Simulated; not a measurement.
```yaml
crystal:
  lattice:
    - [4.17271, 4.17153, 0.00202]
    - [-4.17505, 4.17387, -0.00036]
    - [0.00237, 0.00166, 8.34532]
  atoms:
    - { symbol: Ba, position: [0.99541, 0.99829, 0.99628] }
    - { symbol: Ba, position: [0.99607, 0.99842, 0.49615] }
    - { symbol: Ba, position: [0.49592, 0.49832, 0.99598] }
    - { symbol: Ba, position: [0.49560, 0.49816, 0.49634] }
    - { symbol: Ti, position: [0.49589, 0.99818, 0.24642] }
    - { symbol: Pb, position: [0.49566, 0.99826, 0.74625] }
    - { symbol: Pb, position: [0.99576, 0.49824, 0.24610] }
    - { symbol: Ti, position: [0.99548, 0.49828, 0.74610] }
    - { symbol: O, position: [0.49348, 0.98501, 0.00846] }
    - { symbol: O, position: [0.49824, 0.01156, 0.48343] }
    - { symbol: O, position: [0.99810, 0.51163, 0.98349] }
    - { symbol: O, position: [0.99330, 0.48509, 0.50851] }
    - { symbol: O, position: [0.26410, 0.75484, 0.25386] }
    - { symbol: O, position: [0.22801, 0.74146, 0.73795] }
    - { symbol: O, position: [0.72726, 0.24204, 0.23804] }
    - { symbol: O, position: [0.76377, 0.25529, 0.75381] }
    - { symbol: O, position: [0.25214, 0.22979, 0.24069] }
    - { symbol: O, position: [0.23904, 0.26657, 0.75128] }
    - { symbol: O, position: [0.73937, 0.76709, 0.25138] }
    - { symbol: O, position: [0.75287, 0.73032, 0.74056] }
```

Calculation: PBE (plane waves to 420 eV, PAW). Spin–orbit coupling is left out; the runs are not spin-polarised; with elements this heavy it can move edges by tenths of an eV. Its k-point mesh 5×5×4, Fermi–Dirac width 0.05 eV.

Problem. Give the composition and order of this alloy cell, and its volume and bond lengths.

Solution. A 20-atom cell of Ba(Ti,Pb)O3 started in the perovskite structure, site fractions Ti 0.500, Pb 0.500, short-range order -1.00 among the nearest mixed sites of the first mixed sublattice (0 is random, a negative value favours unlike neighbours), space group P1 at the end.
- volume per atom: 14.53 Å³
- Ba–O bonds (within 1.22 times the sum of covalent radii): 2.953 Å on average, from 2.870 to 3.038 (48)
- Ba–Ti contacts, not chemical bonds (within 1.22 times the sum of covalent radii): 3.614 Å on average, from 3.609 to 3.618 (16)
- Ba–Pb contacts, not chemical bonds (within 1.22 times the sum of covalent radii): 3.614 Å on average, from 3.613 to 3.616 (16)
- O–Ti bonds (within 1.22 times the sum of covalent radii): 1.984 Å on average, from 1.980 to 1.987 (12)
- structure type: still a perovskite, with slightly tilted octahedra. Each Ti and each Pb has six O neighbours, the Pb–O bonds being longer than the Ti–O ones, and each Ba has twelve
